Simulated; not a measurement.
A structure of ZrSe2 on ZrSe2 (ZrSe2 octahedral (1T); facing Se atop Se, which symmetry holds and which is mostly a maximum against sliding) off equilibrium:

```yaml
crystal:
  lattice:
    - [3.75505, 0.00000, 0.00000]
    - [-1.87752, 3.25197, 0.00000]
    - [0.00000, 0.00000, 27.62000]
  atoms:
    - { symbol: Se, position: [0.66667, 0.33333, 0.32585] }
    - { symbol: Zr, position: [0.00000, 0.00000, 0.38306] }
    - { symbol: Se, position: [0.33333, 0.66667, 0.44026] }
    - { symbol: Se, position: [0.33333, 0.66667, 0.55974] }
    - { symbol: Zr, position: [0.00000, 0.00000, 0.61694] }
    - { symbol: Se, position: [0.66667, 0.33333, 0.67415] }
```

All values below come from PBE+D3(BJ) (plane waves to 420 eV, PAW). No spin–orbit coupling. Its k-point mesh 9×9×1, Fermi–Dirac width 0.01 eV. A dipole correction is on.

Question: What forces act on the atoms (eV/Å, in the order given)?

Answer: 
| atom | Fx | Fy | Fz |
|---|---|---|---|
| Se1 | 0.000 | 0.000 | -0.144 |
| Zr2 | 0.000 | 0.000 | 0.061 |
| Se3 | 0.000 | 0.000 | -0.015 |
| Se4 | 0.000 | 0.000 | 0.014 |
| Zr5 | 0.000 | 0.000 | -0.061 |
| Se6 | 0.000 | 0.000 | 0.144 |
